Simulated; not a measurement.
Seebeck coefficient (μV/K, mean over directions) of p-type monolayer SnO in a hypothetical GeS-type structure (Pmn2_1, not the litharge-type layer of known SnO) against carrier density, HSE06, rigid bands. Computed gap 3.44 eV; densities at which minority carriers matter at this gap, or further valleys turn the trend, are left out. Conductivity mass 1.33 mₑ (harmonic mean over directions), N_v = 3.0e13 cm⁻² at 300 K.

```csv
hole density,300 K,500 K
1.8e9 cm⁻²,1005,[?]
1.8e10 cm⁻²,807,852
1.8e11 cm⁻²,609,654
5.5e11 cm⁻²,514,559
1.8e12 cm⁻²,410,455
5.5e12 cm⁻²,316,361
1.8e13 cm⁻²,212,[?]
5.5e13 cm⁻²,122,[?]
1.8e14 cm⁻²,46,75
```

Question: Some entries are withheld; supply them.

Answer: 
- 1.8e9 cm⁻², 500 K: 1050
- 1.8e13 cm⁻², 500 K: 257
- 5.5e13 cm⁻², 500 K: 164

Rigid bands with a gap fixed in temperature, one relaxation time for all states, no polarons or phonon drag, and whether or not such doping can be reached. Spin-orbit coupling is left out; where it splits the top of the valence band, N_v and the p-type Seebeck coefficient come out somewhat high without it. Geometry: cell and atoms relaxed with PBE.
